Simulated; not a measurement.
**Worked example: self-consistent single point of a (110) slab of ZnF2 (cut from a parent of space group no. 136; 12 atoms in the cell) in the unnamed code**

Level of theory: PBEsol, PAW files made with PBE (plane waves; the unnamed code).

Input as run:

Unnamed-code input:
```yaml
# ZnF2
crystal:
  lattice:
    - [3.13289000, 0.00000000, 0.00000000]
    - [0.00000000, 6.65096200, 0.00000000]
    - [0.00000000, 0.00000000, 15.94410000]
  atoms:
    - { symbol: Zn, position: [0.50000000, 0.42857100, 0.39571400] }
    - { symbol: Zn, position: [0.00000000, 0.92857100, 0.39571400] }
    - { symbol: Zn, position: [0.50000000, 0.92857100, 0.60428600] }
    - { symbol: Zn, position: [0.00000000, 0.42857100, 0.60428600] }
    - { symbol: F, position: [0.00000000, 0.42857100, 0.31359600] }
    - { symbol: F, position: [0.00000000, 0.42857100, 0.47783800] }
    - { symbol: F, position: [0.50000000, 0.73171100, 0.39571400] }
    - { symbol: F, position: [0.50000000, 0.12543100, 0.39571400] }
    - { symbol: F, position: [0.00000000, 0.92857100, 0.52216800] }
    - { symbol: F, position: [0.00000000, 0.92857100, 0.68640400] }
    - { symbol: F, position: [0.50000000, 0.23171100, 0.60428600] }
    - { symbol: F, position: [0.50000000, 0.62543100, 0.60428600] }
basis:
  ecutwfc: 30.9 Ry
kpoints:
  mp_grid:
    grid: [9, 4, 1]
hamiltonian:
  xc: pbesol
  pseudopotentials:
    paw: { folder: ./paw }
    kind: paw
scf:
  occupations:
    method: fermi_dirac
    width: 0.0073 Ry
output:
  forces: true
  eigenvalues: true
  stress: true
```

The program printed (abridged):

```
WARN the atoms were moved onto the symmetric positions of the space group found under crystal.symmetry.tolerance 1.0e-5 (fractional …
WARN dft: RAYON_NUM_THREADS=1 ignored (pool sized by the plan → 1); use --threads N
Pseudopotentials: kind: paw
Pseudopotential: Zn, paw, valence charge 12
Pseudopotential: F, paw, valence charge 7
Crystal: 12 atoms, lattice volume = 332.223 Å³
Basis set: ecut = 420.4159175005146 eV, 6521 PW (Γ), exchange–correlation on 48×90×216 points (8 copies of the dense FFT grid, shifted against one another)
Bands: 64, of which v1, the nominal top of the filled ones, is band 52 counted from 1 (51 counted from 0)
Symmetry: 8 space group operations
Space group: Pmma (ITA 51), of the structure as read, at distance tolerance 6.9e-5 Å
k-points: 15 of 36
PAW frozen core: Zn, regenerated for the run's functional, and the local potential with it
PAW frozen core: F, regenerated for the run's functional, and the local potential with it
Initial density: superposition of atomic densities (neutral atoms: chi_scale 0, normalization atom)
Initial wavefunctions: pseudopotential atomic-orbital guess
Eigensolver: davidson
Functional: x = pbesol(κ = 0.804, μ = 0.12345679012345678), c = pbesol(β = 0.046)
SCF iter   1: F=—  HF=-19536.248524 eV  |F-HF|=—  |Δ(HF+E_count)|=         —  Δρ=7.20e-2  dr2=1.75e1  ethr=3.10e-3  ⟨swp⟩=6.9  Hψ=4218  notcnv=0  defer=18
all-band conjugate gradients solve this SCF's bands
preconditioner: auto → Resta (q_TF=auto, 2.248 Å⁻¹)
SCF iter   2: F=—  HF=-19531.020525 eV  |F-HF|=—  |Δ(HF+E_count)|=    5.23e0  Δρ=3.41e-2  dr2=1.46e0  ethr=3.10e-3  ⟨swp⟩=3.6  Hψ=2081  notcnv=0  defer=100
SCF iter   3: F=—  HF=-19530.646988 eV  |F-HF|=—  |Δ(HF+E_count)|=   3.74e-1  Δρ=1.28e-2  dr2=4.16e-1  ethr=1.40e-3  ⟨swp⟩=3.5  Hψ=1964  notcnv=0  defer=82
SCF iter   4: F=—  HF=-19530.603668 eV  |F-HF|=—  |Δ(HF+E_count)|=   4.33e-2  Δρ=9.64e-3  dr2=1.41e-1  ethr=4.00e-4  ⟨swp⟩=2.5  Hψ=1583  notcnv=0  defer=82
SCF iter   5: F=—  HF=-19530.553252 eV  |F-HF|=—  |Δ(HF+E_count)|=   5.04e-2  Δρ=2.34e-3  dr2=8.05e-3  ethr=1.36e-4  ⟨swp⟩=2.0  Hψ=1754  notcnv=0  defer=82
SCF iter   6: F=—  HF=-19530.553587 eV  |F-HF|=—  |Δ(HF+E_count)|=   3.35e-4  Δρ=5.98e-4  dr2=8.33e-4  ethr=7.74e-6  ⟨swp⟩=2.0  Hψ=1566  notcnv=0  defer=82
SCF iter   7: F=—  HF=-19530.553372 eV  |F-HF|=—  |Δ(HF+E_count)|=   2.14e-4  Δρ=1.25e-4  dr2=5.85e-5  ethr=8.01e-7  ⟨swp⟩=2.0  Hψ=1445  notcnv=0  defer=82
SCF iter   8: F=—  HF=-19530.553593 eV  |F-HF|=—  |Δ(HF+E_count)|=   2.21e-4  Δρ=4.09e-5  dr2=2.99e-6  ethr=5.63e-8  ⟨swp⟩=2.0  Hψ=1568  notcnv=0  defer=84
SCF iter   9: F=—  HF=-19530.553598 eV  |F-HF|=—  |Δ(HF+E_count)|=   5.09e-6  Δρ=2.51e-5  dr2=1.21e-6  ethr=2.87e-9  ⟨swp⟩=2.0  Hψ=1608  notcnv=0  defer=84
SCF iter  10: F=-19530.553598 eV  HF=-19530.553598 eV  |F-HF|=4.14e-8  |Δ(HF+E_count)|=   4.64e-7  Δρ=5.66e-6  dr2=7.19e-8  ethr=9.62e-11  ⟨swp⟩=15.7  Hψ=6216  notcnv=0
SCF 1 converged in 10 iterations: F = -19530.553598 eV  dr2 = 7.19e-8
SCF converged after 10 iterations
Free energy (F): -19530.553598 eV
Harris-Foulkes:  -19530.553598 eV  (|F-HF|=4.14e-8)
Internal energy: -19530.553597 eV  (E = F + TS)
E sigma→0 (E₀):  -19530.553597 eV
Entropy (-TS):   -0.000001 eV (-0.000 meV/atom)
Fermi energy:    -1.361248 eV
--- Per-component energies (eV) ---
  E_band       = -945.568109
  E_kinetic    = 2153.479829
  E_local      = -58057.736699  (includes V_loc(G=0)·N_el)
  E_nonlocal   = 4020.155384
  E_hartree    = 27100.868375
  E_xc         = -907.975021
  E_vxc        = -975.748052  (∫ρ·V_xc dr)
  E_paw        = -9042.487395  (= ΣΔE_a)
  E_vpaw       = -2287.437509  (= ΣTr[D̂ρ^β])
  E_aug_tail   = 0.004521  (compensation charges beyond the density's cutoff)
  E_ewald      = 15199.608444
  E_core_change = 3.528965  (= ΣΔE_core)
  E_smearing   = -0.000001  (= −TS)
  E_closure    = -0.000000  (closes the sum)
  Σ components = -19530.553598   (vs F -19530.553598, Δ=0.00e0)
--- Forces (eV/Å), atoms counted from 1 ---
  atom   1  Zn     0.00000000     0.00000000    -1.48761756
  atom   2  Zn     0.00000000     0.00000000     0.88631567
  atom   3  Zn     0.00000000     0.00000000     1.48761756
  atom   4  Zn     0.00000000     0.00000000    -0.88631567
  atom   5  F      0.00000000     0.00000000     0.94854302
  atom   6  F      0.00000000     0.00000000     0.48570278
  atom   7  F      0.00000000     1.06198425    -0.33854028
  atom   8  F     -0.00000000    -1.06198425    -0.33854028
  atom   9  F      0.00000000     0.00000000    -0.48570278
  atom  10  F      0.00000000     0.00000000    -0.94854302
  atom  11  F      0.00000000     1.06198425     0.33854028
  atom  12  F     -0.00000000    -1.06198425     0.33854028
  max |Σ_I F_I| component: 3.33e-16 eV/Å
--- Stress (GPa, compression-positive) ---
       -2.807858       0.000000       0.000000
        0.000000       0.162468       0.000000
        0.000000       0.000000      -0.834608
  P = ⅓ Tr σ = -1.1600 GPa (-11.600 kbar)
  The stress holds the Pulay correction. Without it, at fixed plane waves, as pw.x and ABINIT print it: P = -1.4027 GPa
--- Band table (eV; the first three rows and the last of 15) ---
  k-point 0: bands = ["-25.4098", "-25.2680", "-24.9256", "-24.9035", "-24.6447", "-24.5485", "-22.4553", "-22.4507", "-9.7931", "-9.7188", "-8.8101", "-8.8000", "-8.6714", "-8.6488", "-8.2102", "-7.8890", "-7.7775", "-7.7286", "-7.3721", "-7.3194", [...]
  k-point 1: bands = ["-25.3713", "-25.2565", "-24.9810", "-24.9421", "-24.6064", "-24.5470", "-22.4537", "-22.4505", "-9.6232", "-9.5664", "-8.7988", "-8.7912", "-8.6856", "-8.6731", "-8.1446", "-7.9048", "-7.7688", "-7.7332", "-7.5711", "-7.5268", [...]
  k-point 2: bands = ["-25.2869", "-25.2869", "-25.0064", "-25.0064", "-24.5609", "-24.5609", "-22.4511", "-22.4511", "-9.3703", "-9.3703", "-8.7848", "-8.7848", "-8.7294", "-8.7294", "-7.9871", "-7.9871", "-7.8987", "-7.8987", "-7.7488", "-7.7488", [...]
  k-point 14: bands = ["-25.0683", "-25.0683", "-24.8953", "-24.8953", "-24.5399", "-24.5399", "-22.3507", "-22.3507", "-9.0353", "-9.0353", "-8.8199", "-8.8199", "-8.4838", "-8.4838", "-8.3974", "-8.3974", "-8.1225", "-8.1225", "-7.6727", [...]
```

The run converged in 10 iterations.

The starting cell comes from a database of computed structures (which also holds hypothetical and non-ambient phases and stackings), without a prior relaxation at this level. The slab is cut from that crystal, and its faces are unrelaxed. Spin polarisation is off, though cut faces can carry moments; a gap of a slab can lie between surface states. Forces in this geometry exceed 1 eV/Å.
